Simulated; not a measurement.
Take HgS in the zinc blende structure (space group F-43m, No. 216; a = 5.992 Å) as the base. Axes: x, y, z lie along the cube axes.

Level of theory: Kohn–Sham DFT with the PBE functional, run with PAW and 420 eV plane waves, no SOC.

Base values:

The pressure is 0.0 GPa. The band gap is zero and the shortest interatomic distance is 2.594 Å.

Now apply this change: the cell is stretched by 3.00 % along z with no lateral relaxation, atoms relaxed at fixed cell.

### Question
What does the calculation give for the energy relative to the base, pressure, band gap and shortest interatomic distance after the change?

### Answer
The energy grows by 4.5 meV/atom; the pressure (mean of the normal stresses, compression positive) goes from zero to -1.4 GPa; the band gap stays zero; the shortest interatomic distance grows by 0.0262 Å to 2.621 Å.

A case with no gap was solved on a k-mesh chosen for an insulator, which is coarse for it. Spin-orbit coupling, missing from the scalar runs, can matter with Hg. The cells carry an imposed strain or load. Whether these cells are dynamically stable was not tested. The final runs are not spin-polarised. A zero or small gap of HgS can be the functional's error rather than a property of the material.
